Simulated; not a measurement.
Base system: Zn in the hcp (Mg type) structure (space group P6_3/mmc, No. 194; a = 2.6129 Å, c = 4.7815 Å; relaxed with 0.1 eV smearing). Axes: x lies along a and z along c of the hexagonal cell.

Method: PBEsol (PAW; 420 eV plane waves; 25×25×13 k-mesh; 0.1 eV Fermi-Dirac smearing; without spin-orbit coupling). Zn is very sensitive to mesh and smearing: with a 20×20×10 mesh and 0.05 eV, c relaxes to 4.657 Å instead, a shift larger than the strain applied here, so the response below holds for these settings only.

One thing is altered: the cell is compressed by 1.00 % along z with no lateral relaxation, atoms relaxed at fixed cell.

What happens to the energy relative to the base?

The energy increases by 0.5 meV/atom.

What does the calculation give for the stress after the change?

The stress (xx, yy, zz, yz, xz, xy; compression positive) amounts to (0.6, 0.6, 1.1, 0.0, 0.0, 0.0) GPa.

The cells carry an imposed strain or load. No phonon test of stability was made.
